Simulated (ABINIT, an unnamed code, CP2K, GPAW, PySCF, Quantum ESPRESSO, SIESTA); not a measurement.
Li (Im-3m, 1 atom in the cell) computed with different codes at matched settings

Self-consistent single point, at a second geometry (lattice scaled by 0.98). First geometry:

```
CELL_PARAMETERS angstrom
     -1.74500     1.74500     1.74500
      1.74500    -1.74500     1.74500
      1.74500     1.74500    -1.74500
ATOMIC_POSITIONS crystal
  Li 0.00000 0.00000 0.00000
```

Shared settings, as the unnamed code writes them: kpoints.mp_grid.grid = 11 11 11; scf.occupations.method = gaussian; scf.occupations.width = 0.136 eV. Potentials and cutoffs stand in the table.

| code | model | ΔF from the first geometry (meV/atom) | pressure (GPa) | cutoff |
|---|---|---|---|---|
| Quantum ESPRESSO | PBE, PseudoDojo standard norm-conserving (PBE) pseudopotentials | -1.8 | 0.17 | 75 Ry |
| ABINIT | PBE, norm-conserving pseudopotentials (PseudoDojo nc-sr-05 PBE standard) | -1.8 | 0.16 | 37 Ha |
| SIESTA | GGA PBE, numerical atomic orbitals DZP, PseudoDojo PBE standard norm-conserving potentials (rewritten from UPF to PSML) | -0.1 | 0.51 | grid 300 Ry |
| CP2K | PBE, GPW, DZVP-MOLOPT-SR-GTH basis, GTH-PBE potentials (GTH_POTENTIALS) | 2.0 | 0.76 | grid 400 Ry |
| PySCF | PBE, Gaussian basis gth-dzvp-molopt-sr, GTH pseudopotentials gth-pbe, FFT density fitting with multigrid | -2.0 | – | grid 140 Ha |
| unnamed code | PBE, default PAW files | -2.0 | 0.16 | default |
| GPAW | PBE, GPAW PAW datasets PBE (gpaw-data 1.0.1) | -1.7 | 0.20 | 600 eV |

A dash marks a value that a program does not give, or that is left out as unsure.

The spread over the programs that give each value: ΔF from the first geometry within 4.0 meV/atom; pressure within 0.60 GPa.

SIESTA, CP2K and PySCF use small atom-centred bases, whose incompleteness enters pressures, forces and empty levels differently from a plane-wave cutoff. CP2K and PySCF share the basis, potential and k-mesh, though, so their opposite signs of ΔF are no basis effect but numerical noise, from integration grids or thresholds, as large as ΔF itself. The unnamed code's pressure is given at a fixed set of plane waves, as the other plane-wave codes print theirs.

The starting cell has typed, rounded lattice constants, without a prior relaxation at this level. For this run, on top of that: lattice scaled by 0.98.

Left out of this page: Elk and FLEUR (not drawn, or without a comparable value).

Keys are those of the unnamed code.
